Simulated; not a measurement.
Output of an unnamed-code run (abridged):

```
WARN dft: RAYON_NUM_THREADS=1 ignored (pool sized by the plan → 1); use --threads N
Pseudopotentials: kind: paw
Pseudopotential: Hf, paw, valence charge 26
Pseudopotential: O, paw, valence charge 6
Crystal: 3 atoms, lattice volume = 32.480 Å³
Basis set: ecut = 420.4159175005146 eV, 609 PW (Γ), exchange–correlation on 48×48×48 points (8 copies of the dense FFT grid, shifted against one another)
Bands: 23, of which v1, the nominal top of the filled ones, is band 19 counted from 1 (18 counted from 0)
Symmetry: 8 space group operations
Space group: I4mm (ITA 107), of the structure as read, at distance tolerance 3.2e-5 Å
k-points: 59 of 512 (time reversal used)
Initial density: superposition of atomic densities (neutral atoms: chi_scale 0, normalization atom), corrected by the library's trained network
Initial wavefunctions: pseudopotential atomic-orbital guess
Eigensolver: davidson
Functional: x = pbe(κ = 0.804, μ = 0.2195149727645171), c = pbe(β = 0.06672455060314922)
SCF iter   1: F=—  HF=-16861.392738 eV  |F-HF|=—  |Δ(HF+E_count)|=         —  Δρ=2.45e-3  dr2=1.33e-3  ethr=1.77e-3  ⟨swp⟩=4.9  Hψ=5096  notcnv=0
all-band conjugate gradients solve this SCF's bands
preconditioner: auto → none
SCF iter   2: F=—  HF=-16861.393675 eV  |F-HF|=—  |Δ(HF+E_count)|=   9.37e-4  Δρ=1.78e-3  dr2=6.89e-4  ethr=3.50e-6  ⟨swp⟩=2.1  Hψ=3037  notcnv=0
SCF iter   3: F=—  HF=-16861.393634 eV  |F-HF|=—  |Δ(HF+E_count)|=   4.09e-5  Δρ=7.19e-4  dr2=6.78e-5  ethr=1.81e-6  ⟨swp⟩=2.0  Hψ=2155  notcnv=0
SCF iter   4: F=—  HF=-16861.393760 eV  |F-HF|=—  |Δ(HF+E_count)|=   1.25e-4  Δρ=8.85e-5  dr2=1.68e-6  ethr=1.78e-7  ⟨swp⟩=2.0  Hψ=2435  notcnv=0
SCF iter   5: F=—  HF=-16861.393760 eV  |F-HF|=—  |Δ(HF+E_count)|=   1.24e-7  Δρ=5.07e-5  dr2=5.47e-7  ethr=4.41e-9  ⟨swp⟩=2.0  Hψ=2419  notcnv=0
SCF iter   6: F=-16861.393760 eV  HF=-16861.393760 eV  |F-HF|=4.85e-9  |Δ(HF+E_count)|=   8.20e-8  Δρ=2.20e-5  dr2=7.37e-8  ethr=2.63e-10  ⟨swp⟩=3.4  Hψ=5959  notcnv=0
SCF 1 converged in 6 iterations: F = -16861.393760 eV  dr2 = 7.37e-8
SCF converged after 6 iterations
Free energy (F): -16861.393760 eV
Harris-Foulkes:  -16861.393760 eV  (|F-HF|=4.85e-9)
Internal energy: -16861.393760 eV  (E = F + TS)
E sigma→0 (E₀):  -16861.393760 eV
Fermi energy:    18.023695 eV
--- Per-component energies (eV) ---
  E_band       = 56.317572
  E_kinetic    = 772.693282
  E_local      = -5728.339844  (includes V_loc(G=0)·N_el)
  E_nonlocal   = -1147.160140
  E_hartree    = 2629.724202
  E_xc         = -448.096020
  E_vxc        = -455.288841  (∫ρ·V_xc dr)
  E_paw        = -7242.869479  (= ΣΔE_a)
  E_vpaw       = 1354.943405  (= ΣTr[D̂ρ^β])
  E_aug_tail   = 0.005013  (compensation charges beyond the density's cutoff)
  E_ewald      = -5697.350775
  E_smearing   = -0.000000  (= −TS)
  E_closure    = 0.000000  (closes the sum)
  Σ components = -16861.393760   (vs F -16861.393760, Δ=0.00e0)
--- Forces (eV/Å), atoms counted from 1 ---
  atom   1  Hf     0.00000000     0.00000000    -0.28348688
  atom   2  O     -0.00000000    -0.00000000     0.14178039
  atom   3  O     -0.00000000     0.00000000     0.14178039
  max |Σ_I F_I| component: 7.39e-5 eV/Å
--- Stress (GPa, compression-positive) ---
        5.236592       0.000000       0.000000
        0.000000       5.236592       0.000000
        0.000000       0.000000       5.229116
  P = ⅓ Tr σ = 5.2341 GPa (52.341 kbar)
  The stress holds the Pulay correction. Without it, at fixed plane waves, as pw.x and ABINIT print it: P = 4.3567 GPa
--- Band table (eV; the first three rows and the last of 59) ---
  k-point 0: bands = ["-44.8905", "-13.4340", "-13.4322", "-13.4322", "-2.6749", "0.1838", "5.2218", "5.2219", "5.2219", "5.2891", "5.2893", "5.2893", "5.4975", "10.7095", "10.7095", "10.7141", "15.4652", "15.4983", "15.4983", "20.0122", "20.0697", [...]
  k-point 1: bands = ["-44.8884", "-13.5035", "-13.4409", "-13.4398", "-2.4667", "0.0417", "5.2243", "5.2251", "5.2266", "5.2833", "5.2834", "5.2894", "5.4506", "10.8470", "10.8640", "11.1642", "15.0139", "15.2094", "15.2098", "20.3031", "20.3465", [...]
  k-point 2: bands = ["-44.8833", "-13.6670", "-13.4595", "-13.4581", "-1.9758", "-0.2476", "5.2312", "5.2316", "5.2386", "5.2719", "5.2721", "5.2898", "5.3681", "11.2270", "11.2412", "12.1540", "14.1135", "14.6835", "14.6848", "20.7408", "20.7606", [...]
  k-point 58: bands = ["-44.8714", "-13.9098", "-13.5599", "-13.5599", "-0.9458", "-0.5344", "5.2435", "5.2435", "5.2511", "5.2603", "5.2635", "5.2635", "5.3058", "9.5823", "12.6329", "12.6329", "14.5335", "14.5335", "16.1091", "19.9246", "21.6474", [...]
```

The structure:

```xyz
3
Lattice="0.0000 2.5324 2.5324 2.5324 0.0000 2.5324 2.5324 2.5324 0.0000" Properties=species:S:1:pos:R:3 pbc="T T T"
Hf     0.0000     0.0000     0.0500
O      1.2662     1.2662     1.2662
O      3.7986     3.7986     3.7986
```

**Question.** Write an input that gives this output.

**Answer.** Other spellings and defaults could give the same log, and not every line can be read from it. The input that was run (DFT, PBE, plane waves, default PAW files):

Unnamed-code input:
```yaml
# HfO2
crystal:
  lattice:
    - [0.000000, 2.532380, 2.532380]
    - [2.532380, 0.000000, 2.532380]
    - [2.532380, 2.532380, 0.000000]
  atoms:
    - { symbol: Hf, position: [0.009872, 0.009872, -0.009872] }
    - { symbol: O, position: [0.250000, 0.250000, 0.250000] }
    - { symbol: O, position: [0.750000, 0.750000, 0.750000] }
basis:
  ecutwfc: 30.9 Ry
kpoints:
  mp_grid:
    grid: [8, 8, 8]
hamiltonian:
  xc: pbe
  pseudopotentials:
    kind: paw
scf:
  occupations:
    method: fermi_dirac
    width: 0.0015 Ry
output:
  forces: true
  eigenvalues: true
  stress: true
```

The starting cell has typed, rounded lattice constants, without a prior relaxation at this level. Its lattice was rescaled by up to half a per cent. One atom was moved a little off its site on purpose. Spin-orbit coupling is off. With a pressure of about 5 GPa the cell is away from its equilibrium volume at this level. The unnamed code's pressure includes its estimate of the finite-basis (Pulay) stress. Without the estimate this run gives 4.36 GPa.

The unnamed code is a program for electronic structure.
